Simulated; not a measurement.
The parent structure is TiAl (space group P4/mmm, No. 123; a = 2.824 Å, c = 4.075 Å; relaxed with 0.1 eV smearing). Axes: x, y, z lie along a, b, c of the conventional cell.

Computed with PBE (PAW; 420 eV plane waves; scalar-relativistic without spin-orbit coupling), earlier PAW set.

For the base:

| Item | Result |
|---|---|
| Pressure | 0.0 GPa |
| Shortest interatomic distance | 2.824 Å |

The change: uniaxial strain ε_yy = +3.58 %, all other strain components held at zero; the atoms relax in the strained cell.

Estimate the effect on the pressure.

The pressure (mean of the normal stresses, compression positive) goes from zero to -3.6 GPa.

Predict the new energy relative to the base.

The energy grows by 12 meV/atom.

What happens to the shortest interatomic distance?

The shortest interatomic distance is still 2.824 Å.

No phonon test of stability was made. All final runs are without spin polarisation.
